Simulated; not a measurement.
```
CELL_PARAMETERS angstrom
     -3.07532     3.07532     5.93818
      3.07532    -3.07532     5.93818
      3.07532     3.07532    -5.93818
ATOMIC_POSITIONS crystal
  Cd 0.00000 0.00000 0.00000
  Ga 0.75000 0.25000 0.50000
  Ga 0.50000 0.50000 0.00000
  Te 0.38803 0.41578 0.52627
  Te 0.58422 0.11049 0.97225
  Te 0.88951 0.86176 0.47373
  Te 0.13824 0.61197 0.02775
```

No spin polarisation.

Level of theory: DFT with PBEsol, PAW potentials and a 420 eV plane-wave cutoff, spin-orbit coupling left out. Γ-centred 8×8×8 mesh, Fermi–Dirac width 0.05 eV.

### Question
Predict the band gap, width of the top valence band and valence-band top at Γ.

### Answer
The band gap is 1.09 eV. The width of the top valence band is 0.98 eV and the valence-band top at Γ (three highest levels, from the VBM) comes out as 0.00, 0.00, -0.19 eV.

Spin-orbit coupling, missing from the scalar runs, can matter with Te. The cells carry an imposed strain or load. No phonon test of stability was made. The cell was made from CdGa₂Te₄ (space group I-4, No. 82) by this change: isotropic strain +0.75 %.
